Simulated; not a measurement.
wurtzite ZnO, (0001) cell, strained to GaN -1.0% (held in plane at the lattice of GaN strained by -1 %): strain -2.85 and -2.85 % in plane, +2.56 % along the normal after relaxing.

```
CELL_PARAMETERS angstrom
      3.18596     0.00000     0.00000
     -1.59298     2.75912     0.00000
      0.00000     0.00000     5.42953
ATOMIC_POSITIONS crystal
  Zn 0.33333 0.66667 0.00519
  O  0.33333 0.66667 0.37081
  Zn 0.66667 0.33333 0.50519
  O  0.66667 0.33333 0.87081
```

Levels used, each named beside its values: PBE (plane waves to 420 eV, PAW); r2SCAN (plane waves to 500 eV, PAW); PBE with spin-orbit coupling (plane waves to 420 eV, PAW); HSE06 (plane waves to 420 eV, PAW); HSE06 with spin-orbit coupling (plane waves to 420 eV, PAW). Geometries and values that name no level are of the first. Values not marked SOC have no spin–orbit coupling; PBE gaps are too small against experiment. Its k-point mesh 12×12×6, Fermi–Dirac width 0.01 eV. HSE06 ran on meshes of its own (9×9×4, 6×6×3); its edges and gaps are taken over the mesh and over extra points off it, mostly where PBE has its edges.

All levels ran on one geometry.

```json
[
 {"level": "PBE", "mesh": "12×12×6", "gap (eV)": "0.70", "valence edge over the mean potential (eV)": "3.46", "conduction edge (eV)": "4.15"},
 {"level": "r2SCAN", "mesh": "12×12×6", "gap (eV)": "1.13", "valence edge over the mean potential (eV)": "3.08", "conduction edge (eV)": "4.21"},
 {"level": "HSE06", "mesh": "9×9×4", "gap (eV)": "…", "valence edge over the mean potential (eV)": "…", "conduction edge (eV)": "…"},
 {"level": "PBE+SOC", "mesh": "12×12×6", "gap (eV)": "0.68", "valence edge over the mean potential (eV)": "3.47", "conduction edge (eV)": "4.15"},
 {"level": "HSE06+SOC", "mesh": "6×6×3", "gap (eV)": "…", "valence edge over the mean potential (eV)": "…", "conduction edge (eV)": "…"}
]
```

Task: Some entries are withheld; supply them.

Result: 
- HSE06, gap (eV): 2.40
- HSE06, valence edge over the mean potential (eV): 2.18
- HSE06, conduction edge (eV): 4.58
- HSE06+SOC, gap (eV): 2.39
- HSE06+SOC, valence edge over the mean potential (eV): 2.19
- HSE06+SOC, conduction edge (eV): 4.58
